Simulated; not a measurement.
A 32-atom cell of (Zn,Cd)Se started in the zinc blende structure, site fractions Zn 0.500, Cd 0.500, short-range order -0.08 among the nearest mixed sites of the first mixed sublattice (0 is random, a negative value favours unlike neighbours), space group P1 at the end. The mixed sublattice has 16 sites.

The mixing enthalpy is taken against the end members in the zinc blende type (which need not be the stable form of CdSe), relaxed in the same cell and mesh.

Calculation: PBE (plane waves to 420 eV, PAW). No spin–orbit coupling; PBE gaps are too small against experiment. Its k-point mesh 3×3×3, Fermi–Dirac width 0.01 eV.

| cell | energy at zero smearing (eV) | PBE gap (eV) |
|---|---|---|
| ZnSe | -140632.587 | 1.151 |
| CdSe | -219596.740 | 0.495 |
| CdZnSe2 | -180114.289 | 0.721 |

**Question.** Work out the mixing enthalpy per mixed site and the interaction parameter Ω of a regular solution, and the gap bowing b.

**Answer.** With x = 8/16 of the second end member, ΔH = [-180114.289 − 8/16 × (-140632.587) − 8/16 × (-219596.740)] / 16 = 23.4 meV against the separate end members. Ω = ΔH / x(1 − x) = 94 meV. b = [8/16 × 1.151 + 8/16 × 0.495 − 0.721] / x(1 − x) = 0.41 eV, from this one cell.
